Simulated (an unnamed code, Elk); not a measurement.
An unnamed-code input for a self-consistent single point of Na₂S (P1, 3 atoms in the cell) (DFT, LDA (PW92), plane waves, PAW files made with PBE):

Unnamed-code input:
```yaml
crystal:
  lattice:
    - [0.00000000, 3.24915500, 3.24915500]
    - [3.24915500, 0.00000000, 3.24915500]
    - [3.24915500, 3.24915500, 0.00000000]
  atoms:
    - { symbol: Na, position: [0.25299600, 0.27060700, 0.22833000] }
    - { symbol: Na, position: [0.72679300, 0.75743000, 0.76638600] }
    - { symbol: S, position: [0.02021100, -0.02803700, 0.00528400] }
basis:
  ecutwfc: 30.9 Ry
kpoints:
  mp_grid:
    grid: [6, 6, 6]
hamiltonian:
  xc: lda
  pseudopotentials:
    paw: { folder: ./paw }
    kind: paw
scf:
  occupations:
    method: fixed
output:
  forces: true
  eigenvalues: true
  stress: true
```

Task: Translate this input to Elk.

Result: This is the input that was run; spellings and numerical settings could be chosen otherwise. It computes the energy and forces but leaves out the stress that the unnamed-code input asks for, and a very narrow smearing stands in for fixed occupations.

```
tasks
  0

tforce
  .true.

rgkmax
  7.5

gmaxvr
  18.0

lmaxapw
  10

lmaxo
  8

nxlo
  2

lorbcnd
  .true.

lradstp
  2

nrmtscf
  2.0

lmaxi
  4

stype
  0

swidth
  0.0001

maxscl
  100

scale
  1.889726125

avec
    0.0000000000    3.2491550000    3.2491550000
    3.2491550000    0.0000000000    3.2491550000
    3.2491550000    3.2491550000    0.0000000000

atoms
  2
  'Na.in'
  2
  0.2529960000  0.2706070000  0.2283300000    0.0 0.0 0.0
  0.7267930000  0.7574300000  0.7663860000    0.0 0.0 0.0
  'S.in'
  1
  0.0202110000  -0.0280370000  0.0052840000    0.0 0.0 0.0

ngridk
  6 6 6
```

Basis, cutoffs, solver keys and any potentials are the target program's own. This input uses DFT, LDA (PW92), all-electron FP-LAPW, Elk's shipped species files, APW+lo basis with extra local orbitals. LDA parametrisations can differ slightly between programs.

The starting cell comes from a database of computed structures (which also holds hypothetical and non-ambient phases and stackings), without a prior relaxation at this level. Its atoms were displaced at random from the sites of space group no. 225.
